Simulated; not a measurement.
Start from ZnO in the wurtzite structure (space group P6_3mc, No. 186; a = 3.231 Å, c = 5.216 Å).

The values are results of DFT with PBEsol, PAW potentials and a 420 eV plane-wave cutoff, no SOC, earlier PAW set, not measurements.

Base values:

| Property | Value |
|---|---|
| Gap character | direct at Γ |
| Band gap | 0.70 eV |
| Lattice parameter a | 323.1 pm |
| Smallest direct gap | 0.70 eV |
| c/a ratio | 1.614 |

It is then changed as follows: every Zn is replaced by Ti; the structure is relaxed again.

Tabulated Pauling electronegativity and covalent radius: Zn 1.65, 1.22 Å; Ti 1.54, 1.60 Å.

**Question.** Predict the new gap character.

**Answer.** The gap character changes from direct at Γ to indirect, K → K–Γ (11 % along).

**Question.** How does this affect the band gap?

**Answer.** The band gap decreases by 0.47 eV (0.70 eV → 0.23 eV).

**Question.** What happens to the lattice parameter a?

**Answer.** The lattice parameter a falls by 25.8 pm (323.1 pm → 297.3 pm).

**Question.** What happens to the smallest direct gap?

**Answer.** The smallest direct gap falls by 0.40 eV to 0.30 eV.

**Question.** How does this affect the c/a ratio?

**Answer.** The c/a ratio goes up by 0.4053 (1.614 → 2.020).

Stability against distortions was not tested. As relaxed here, TiO is a hypothetical phase, not in the database extracts checked. All final runs are without spin polarisation. TiO changed shape or symmetry markedly on relaxing and may have left the parent's structure type. The zero or small gap of TiO can change with the level of theory.
